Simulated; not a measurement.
Base system: MgS in the rock salt structure (space group Fm-3m, No. 225; a = 5.203 Å). Axes: x, y, z lie along the cube axes.

Structures relaxed with r2SCAN (PAW; 500 eV plane waves; without spin-orbit coupling).

Base:

Simulated powder pattern, Co Kα, λ = 1.79026 Å (kinematic, ideal powder, no thermal factors, no anomalous dispersion; the 10 strongest lines at most, above 2 %, up to 2θ = 90°):

```json
[
 {"2θ (°)": "34.67", "I/Imax (%)": "3.7", "hkl": "(111)"},
 {"2θ (°)": "40.25", "I/Imax (%)": "100", "hkl": "(200)"},
 {"2θ (°)": "58.23", "I/Imax (%)": "64", "hkl": "(220)"},
 {"2θ (°)": "73.16", "I/Imax (%)": "21", "hkl": "(222)"},
 {"2θ (°)": "86.97", "I/Imax (%)": "10", "hkl": "(400)"}
]
```

After one change:

Simulated powder pattern, Co Kα, λ = 1.79026 Å (kinematic, ideal powder, no thermal factors, no anomalous dispersion; the 10 strongest lines at most, above 2 %, up to 2θ = 90°):

```csv
2θ (°),I/Imax (%)
35.49,5.9
39.08,63
42.25,100
58.90,71
61.29,32
75.12,34
83.96,6.5
```

Task: Which change produced these results?
A. biaxial strain −4.72 %, plane normal [001], relaxed out of plane
B. biaxial strain −4.53 %, plane normal [001], relaxed out of plane
C. isotropic strain +2.22 %
D. uniaxial strain ε_zz = +1.04 %

Result: B, biaxial strain −4.53 %, plane normal [001], relaxed out of plane. Its volume per atom is 16.51 Å³ against 17.61 Å³, and its space group is I4/mmm (No. 139).

Stability against distortions was not tested.
